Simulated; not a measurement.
## A computed series for VN: response to strain

Base system: VN in the rock salt structure (space group Fm-3m, No. 225; a = 4.1194 Å; ferromagnetic; relaxed with 0.1 eV smearing). Axes: x, y, z lie along the cube axes.

Strains are applied to the cell and any free atomic positions relax; under biaxial strain the out-of-plane vector relaxes too; under stress the whole cell relaxes.

Calculations: plane-wave PAW DFT at the r2SCAN level (unnamed code 500 eV), no SOC, earlier PAW set.

Notes on the quantities. pressure: mean of the normal stresses, compression positive.

| case | pressure | magnetic state | largest site moment | volume per atom |
|---|---|---|---|---|
| base | 0.0 GPa | ferromagnetic | 0.67 μB | 8.74 Å³ |
| biaxial strain +3.17 %, plane normal [111], relaxed out of plane | ___ | ferromagnetic | ___ | ___ |
| isotropic strain −1.30 % | 9.7 GPa | non-magnetic | 0.00 μB | 8.40 Å³ |
| isotropic strain −1.28 % | 9.4 GPa | non-magnetic | 0.00 μB | 8.41 Å³ |
| uniaxial strain ε_xx = −3.69 % | 10.2 GPa | non-magnetic | 0.00 μB | 8.42 Å³ |
| uniaxial strain ε_yy = +2.55 % | -3.9 GPa | ferromagnetic | 0.92 μB | 8.96 Å³ |
| tensor shear ε_xy = −1.48 % | 0.6 GPa | ferromagnetic | 0.71 μB | 8.74 Å³ |
| tensor shear ε_yz = +3.35 % | 1.5 GPa | ferromagnetic | 0.75 μB | 8.73 Å³ |
| uniaxial stress, 8 GPa tension along z | – | ferromagnetic | 0.88 μB | 8.91 Å³ |
| tensor shear ε_xz = −1.95 % | 0.9 GPa | ferromagnetic | 0.73 μB | 8.73 Å³ |

Question: Complete the table.

Answer: 
- biaxial strain +3.17 %, plane normal [111], relaxed out of plane, pressure: -6.4 GPa
- biaxial strain +3.17 %, plane normal [111], relaxed out of plane, largest site moment: 1.00 μB
- biaxial strain +3.17 %, plane normal [111], relaxed out of plane, volume per atom: 9.05 Å³

Other magnetic orders, which the real material may have, were not ruled out. Beyond what the load breaks, stability against distortions was not tested. Starting moments died away, wholly or in part, for the base, isotropic strain −1.30 %, isotropic strain −1.28 % and uniaxial strain ε_xx = −3.69 %; another magnetic solution may exist.
